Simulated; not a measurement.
ZrO₂ (Pca2₁, No. 29)

All values below come from HSE06 (PAW).

Run with plane-wave cutoff 460 eV, 4×4×4 k mesh, Fermi–Dirac smearing 0.01 eV, scalar-relativistic PAW data made under PBE.

Cell (relaxed with PBEsol):

ZrO2 has the orthorhombic space group Pca2₁ (No. 29), Pearson symbol oP12. Lattice parameters: a = 5.257 Å, b = 5.050 Å, c = 5.071 Å, α = 90.00°, β = 90.00°, γ = 90.00°. Zr on 4a is coordinated by 7 O at 2.034–2.250 Å. O1 on 4a is coordinated by 4 Zr at 2.127–2.250 Å. O2 on 4a is surrounded by 1 Zr at 2.034 Å and 2 Zr at 2.146–2.153 Å (trigonal planar). (Neighbours: up to the widest gap in distance over summed covalent radii, below 1.35, at either atom; cation-cation and far metal-metal contacts left out.)

```yaml
band_gap: 5.56 eV (on the SCF k mesh)
smallest_direct_gap_on_the_k_points_sampled: 5.68 eV
"Γ–Γ gap": 6.13 eV
```

Note: cell and atoms aren't relaxed at this level (largest force component 0.08 eV/Å, pressure 0.8 GPa).

Spin–orbit coupling is not included.

The result took very roughly 4 core-minutes.
